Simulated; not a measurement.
Step 9 of a relaxation of a melt-quenched model of amorphous C52W6. It is a model cell: composition and starting density were chosen by hand, and all elements were melted together.

```
CELL_PARAMETERS angstrom
      8.80674     0.00000     0.00000
      0.00000     8.80674     0.00000
      0.00000     0.00000     8.80674
ATOMIC_POSITIONS crystal
  C  0.47785 0.70354 0.64302
  C  0.60923 0.06779 0.85658
  C  0.83869 0.85933 0.41282
  C  0.45421 0.43749 0.77952
  C  0.57522 0.21772 0.91512
  C  0.04546 0.16230 0.25970
  C  0.59366 0.34868 0.81235
  C  0.78084 0.57467 0.37450
  C  0.46592 0.23425 0.03492
  C  0.08737 0.67135 0.21279
  C  0.38793 0.81450 0.02747
  C  0.96952 0.83735 0.50995
  C  0.63772 0.70509 0.69712
  C  0.40470 0.56304 0.68620
  C  0.61318 0.15713 0.27446
  C  0.31957 0.39094 0.85631
  C  0.05272 0.36116 0.01900
  C  0.73151 0.58644 0.64838
  C  0.47955 0.18571 0.18449
  C  0.19053 0.29514 0.07514
  C  0.35574 0.84075 0.88552
  C  0.90181 0.21854 0.63502
  C  0.77648 0.12572 0.25480
  C  0.00866 0.04497 0.35850
  C  0.76285 0.67435 0.02735
  C  0.19238 0.21058 0.21392
  C  0.65792 0.77290 0.10174
  C  0.34153 0.18157 0.27886
  C  0.15275 0.08141 0.58467
  C  0.73543 0.49621 0.50918
  C  0.46937 0.79711 0.30236
  C  0.61905 0.77786 0.25751
  C  0.75053 0.74027 0.35492
  C  0.56744 0.08773 0.69786
  C  0.04729 0.18451 0.63157
  C  0.39283 0.86135 0.73337
  C  0.24171 0.57421 0.69014
  C  0.35491 0.79440 0.18460
  C  0.43335 0.00656 0.65601
  C  0.89790 0.21298 0.18920
  C  0.32603 0.30611 0.98952
  C  0.21245 0.74146 0.23309
  C  0.31787 0.08223 0.55697
  C  0.56200 0.16957 0.42789
  C  0.04458 0.45381 0.88379
  C  0.01490 0.70689 0.58844
  C  0.18690 0.47385 0.80747
  C  0.39498 0.15084 0.42844
  C  0.17483 0.69015 0.60164
  C  0.90123 0.33434 0.07993
  C  0.08291 0.95572 0.47763
  C  0.85145 0.01197 0.34775
  W  0.69192 0.27514 0.60047
  W  0.79449 0.48819 0.88133
  W  0.59948 0.83339 0.89769
  W  0.32721 0.84687 0.49090
  W  0.95114 0.48765 0.64467
  W  0.89786 0.55928 0.17477
```

These are PBE, scalar-relativistic without spin-orbit coupling (plane waves to 420 eV, PAW) values and carry that method's errors. Sampling: one k-point at (1/4, 1/4, 1/4); Fermi-Dirac width 0.05 eV; no spin polarisation.

Question: List the forces that the calculation returns.

Answer: 
```
atom     Fx     Fy     Fz
----  -----  -----  -----
C1     0.09  -0.30  -0.15
C2     0.05   0.00   0.01
C3    -0.01   0.00   0.00
C4     0.02  -0.07   0.08
C5    -0.01   0.01  -0.03
C6    -0.01   0.00   0.04
C7    -0.01   0.00   0.01
C8     0.04   0.03   0.01
C9    -0.04   0.02   0.03
C10   -0.01   0.01   0.00
C11    0.21   0.11   0.13
C12    0.00   0.04  -0.01
C13   -0.07   0.03  -0.01
C14   -0.05   0.16  -0.04
C15    0.01   0.01   0.00
C16    0.06  -0.01   0.00
C17   -0.04  -0.04   0.09
C18    0.05   0.03  -0.02
C19   -0.01  -0.01  -0.02
C20   -0.01   0.00   0.00
C21   -0.18  -0.14  -0.12
C22    0.20   0.08  -0.06
C23    0.00  -0.02  -0.01
C24    0.05   0.01  -0.03
C25    0.04   0.00   0.05
C26   -0.01  -0.01  -0.01
C27    0.01   0.02  -0.01
C28    0.00   0.01   0.01
C29    0.14   0.07   0.02
C30   -0.02  -0.07   0.07
C31    0.00   0.00   0.03
C32   -0.02   0.02   0.04
C33    0.01  -0.05  -0.01
C34    0.09   0.03   0.03
C35   -0.15  -0.24  -0.01
C36   -0.17   0.31   0.02
C37   -0.04  -0.07   0.04
C38   -0.13  -0.05  -0.03
C39   -0.06  -0.07   0.03
C40   -0.05   0.04   0.04
C41   -0.01   0.01  -0.02
C42   -0.01  -0.01  -0.03
C43   -0.03  -0.01   0.05
C44    0.03  -0.01   0.05
C45   -0.03  -0.02  -0.12
C46    0.03  -0.10   0.06
C47    0.06   0.07  -0.09
C48   -0.01   0.03  -0.07
C49    0.03   0.03   0.04
C50    0.04  -0.01  -0.09
C51   -0.07   0.01  -0.03
C52   -0.01   0.00  -0.05
W53   -0.07   0.00  -0.04
W54    0.03  -0.04   0.02
W55    0.07   0.05   0.03
W56    0.03   0.00   0.05
W57   -0.05   0.09  -0.02
W58   -0.01   0.06   0.06
```
(forces in eV/Å)
